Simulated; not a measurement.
A junction of MgSe and ZnSe (zinc blende or diamond type) with the (001) plane, the lattice of Ge, plain interfaces has a valence offset of +0.76 eV and a conduction offset of -0.55 eV (ZnSe less MgSe; cell of 6/6 layers).

Plane-wave PAW runs of the program at 420 eV without spin–orbit coupling: superlattices relaxed at PBE give the line-up of the potential, and HSE06 the edges of the strained bulks, on coarser meshes and at the points of PBE's edges. Conduction edges are the lowest valleys, and lattices are PBE's, which mostly lie over measured ones. Materials are held in the type named, stable or not, and perovskites are cubic and untilted by symmetry.

The pair is picked from cases where an offset moves by 0.05 eV or more; larger jumps than 0.2 eV per 1 % of strain, or 0.6 eV, are left out as doubtful line-ups.

Question: How do they change on going to the lattice of MgSe, all else kept?

Answer: The valence offset moves by +0.20 eV to +0.96 eV, and the conduction offset moves by -0.12 eV to -0.67 eV.
